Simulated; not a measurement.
Starting structure for a constructed model of the (100) surface of fcc Al, a pseudomorphic layer of In in the host's stacking (bottom of the slab: a bare face, its two planes held).

```
CELL_PARAMETERS angstrom
      2.85810     0.00000     0.00000
      0.00000     2.85810     0.00000
      0.00000     0.00000    28.00000
ATOMIC_POSITIONS crystal
  Al 0.50000 0.50000 0.28625
  Al 0.00000 0.00000 0.35843
  Al 0.50000 0.50000 0.43061
  Al 0.00000 0.00000 0.50279
  Al 0.50000 0.50000 0.57496
  Al 0.00000 0.00000 0.64714
  In 0.50000 0.50000 0.71375
```

These are PBE (plane waves to 420 eV, PAW) values and carry that method's errors.

Model: 7-atom slab, 12.0 Å thick at the start, 13x13x1 mesh, Fermi-Dirac 0.1 eV, dipole correction, 2 atoms held, the rest relaxed; held to the start's symmetry, so lower structures may exist; no spin, no spin-orbit, no U. Held atoms (counted from 1): 1, 2.

**Question.** Which atoms move most when this structure relaxes, how far, and what energy is gained?

**Answer.** the energy falls by 0.54 eV. It is one candidate, not shown to be the stable structure of the face. Moves over a fifth of the largest (Å, atoms counted from 1):

```
atom    Δx    Δy    Δz
----  ----  ----  ----
In7   0.00  0.00  0.54
```

Path of the relaxation:

```
step  E − E_final (eV)  largest force component (eV/Å)
----  ----------------  ------------------------------
1                0.543                           2.168
2                0.093                           0.648
3                0.007                           0.125
4                0.000                           0.024
5                0.000                           0.015
```
